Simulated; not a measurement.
For GaAs (zinc blende, F-43m) at 775 K, quasi-harmonic lattice dynamics with LDA density-functional theory (plane waves, PAW) gives a volume expansion coefficient α_V = 22.82 × 10⁻⁶ K⁻¹, an isothermal bulk modulus B_T = 66.6 GPa, a molar volume V_m = 26.936 cm³/mol and C_V = 49.36 J/(mol K). Dynamical quadrupoles are not included, which affects long acoustic waves in this non-centrosymmetric crystal.

### Question
Work out the Grüneisen parameter, C_P and the adiabatic bulk modulus.

### Answer
γ = α_V B_T V_m / C_V = 0.83. C_P − C_V = α_V² B_T V_m T = 0.72 J/(mol K), so C_P = 50.08 J/(mol K). B_S = B_T C_P/C_V = B_T (1 + α_V γ T) = 67.5 GPa.

The program is a code for electronic structure.
